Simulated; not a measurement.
# By hand: energy of configuration A over configuration B

We look at the energy of configuration A over configuration B. The value is E(A) − E(B).

A: a slab of SnO2 (rutile, P4₂/mnm) cut along (110), 83 atoms, rectangular cell of 9.71 × 13.65 Å (132.6 Å²), symmetry P1 within 0.02 Å, 11.9 Å thick under 16 Å of vacuum, in-plane vectors held at the crystal's; planes from bottom to top: O6 | Sn12O12 | O6 × 2 | Sn12O12 | F6 | F5 | Cl | TiCl3 | F, its two faces unlike (dipole correction applied); added, foreign or displaced atoms, above the top plane: six times F bound to 2 Sn at 2.10 Å; five times F bound to 1 Sn at 1.93 Å; Cl bound to 1 Sn at 2.35 Å; TiCl3F with no bond to the solid, its Ti···Sn distance 5.54 Å; spin state with PBE: run without spin.

B: a slab of SnO2 (rutile, P4₂/mnm) cut along (110), 83 atoms, rectangular cell of 9.71 × 13.65 Å (132.6 Å²), symmetry P1 within 0.02 Å, 12.4 Å thick under 15 Å of vacuum, in-plane vectors held at the crystal's; planes from bottom to top: O6 | Sn12O12 | O6 × 2 | Sn12O12 | F6 × 2 | TiCl3 | Cl, its two faces unlike (dipole correction applied); added, foreign or displaced atoms, above the top plane: six times F bound to 2 Sn at 2.10 Å; six times F bound to 1 Sn at 1.93 Å; TiCl4 with no bond to the solid, its Ti···Sn distance 5.66 Å; spin state with PBE: run without spin.

The program with PAW potentials; structures come from PBE relaxations, nuclei static, no net charge. The program runs with its default PAW set. Other levels take these structures. The lattices are those relaxed with PBE, so at other levels the solids can be strained, which adds to the spread. Larger cells are relaxed from a start prepared with the learned potential CHGNet, on a coarser mesh till forces fall under 0.03 eV/Å, which some starts already meet. A dispersion term (D3(BJ), or D4 for r2SCAN) was computed beside these levels and is taken off wherever the name lacks it. The PAW files were made for PBE and serve at the other functionals too. Space groups of crystals are read within 0.01 Å. The runs are scalar-relativistic, without spin-orbit coupling.

Total energies of the cells in eV, at zero smearing width. They compare only within one column; the weights balance every element.

```csv
cell,atoms,weight,r2SCAN,r2SCAN+D4
A: SnO2(110) slab with Cl + 11 F + TiCl3F,83,+1,-185370.46275,-185375.47431
B: SnO2(110) slab with 12 F + TiCl4,83,−1,-185370.06290,-185375.02631
```

r2SCAN: (-185370.46275) − (-185370.06290) = -0.400 eV.

r2SCAN+D4: (-185375.47431) − (-185375.02631) = -0.448 eV.
